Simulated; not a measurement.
The parent structure is ZrO$_{2}$ (space group P4_2/nmc, No. 137).

```
ZrO2
1.0
    3.58445     0.00000     0.00000
    0.00000     3.58445     0.00000
    0.00000     0.00000     5.17714
Zr O
2 4
Direct
  0.00000   0.00000   0.00000
  0.50000   0.50000   0.50000
  0.00000   0.50000   0.20147
  0.00000   0.50000   0.70147
  0.50000   0.00000   0.29853
  0.50000   0.00000   0.79853
```

All numbers come from an electronic-structure code, PBEsol, PAW, cutoff 420 eV, no spin-orbit coupling.

Base values:

- Gap between the host's bands = 4.00 eV

One thing is altered: hole doping at 2.0×10^22 cm⁻³ (1.33 per cell), with a uniform compensating background and a 300 K Fermi–Dirac width. The atoms are relaxed at fixed cell, without spin polarisation.

**Question.** Predict the new gap between the host's bands.

**Answer.** The gap between the host's bands drops by 0.165 eV (4.00 eV → 3.83 eV). This includes a change of structure: the oxygens relax to the undistorted fluorite-like positions (space group I4/mmm, No. 139).

**Question.** Predict the new Fermi level from band edge.

**Answer.** The Fermi level relative to the doped band's edge (positive inside the band; to 0.05 eV) is +0.60 eV.

Carriers are added with a uniform compensating background; total energy and stress of such cells depend on the potential's zero and are not compared; many-body gap narrowing is missing at this level. Stability against distortions was not tested. This is not the structure that ZrO2 has at room temperature and ambient pressure.
